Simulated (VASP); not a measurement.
# CdF2: transverse stress against strain

CdF2 (fluorite, Fm-3m, 13.810 Å³/atom and stress up to 0.23 GPa in the relaxed cell, cube axes along x, y and z) under a strain ε along a cube axis (axis z), the other axes held. PBE in VASP (plane waves, PAW), 600 eV, 10×10×10 Γ-centred mesh, Gaussian smearing 0.05 eV; ions are relaxed, or left where forces stay under 0.02 eV/Å, within the symmetry of each cell. Against the start cell, which lies near the measured one, the relaxed cell differs by 5.8 % in volume; the values below rest on it. Stress is positive for a compressed cell.

Here s stands for strain and y for stress xx.

```
strain (%)  stress xx (GPa)
----------  ---------------
-1.50                  0.71
-1.00                  0.39
-0.50                  0.07
0.00                  -0.23
0.50                  -0.52
1.00                  -0.80
1.50                  -1.07
3.00                      ?
```

Taking a straight line for y over the 7 complete rows: Means: s 0, y -0.207. About the means, the sum of products is -4.1550 and the sum of squares of s is 7.0000; the slope is their ratio. Least squares gives y = -0.207 - 0.5936·s. Residuals (row less fit): 0.027, 0.003, -0.020, -0.023, -0.016, 0.001, 0.027; standard error 0.023 (degrees of freedom: 5). The slope gives the elastic constant C12 = 59.4 ± 0.9 GPa (± standard error of the fit, which holds the terms cut off).

Task: Estimate the missing y (s = 3.00); what did the run itself give?

Result: y = -0.207 - 0.5936 × 3.0 = -1.988 GPa. The calculation gives -1.83 GPa, 0.158 GPa above the prediction (6.2 % of the range of y in the table). The row lies outside the fitted rows, so this is an extrapolation. From the scatter of the fitted rows alone, a prediction at this place has a standard error of 0.036 GPa, so the miss is 4.4 times that.

A polynomial of degree 2 through the 12 other runs of the series gives -1.82 there, so most of the miss is curvature that the fit leaves out. Rows are the converged runs of the series near zero and its far end, less any whose ions stayed unrelaxed beside relaxed ones; series whose fitted rows scatter by over a few per cent of the range, as at a crossing or softening among them, aren't shown in this form. Most that stay on the fit to the last digits aren't either.
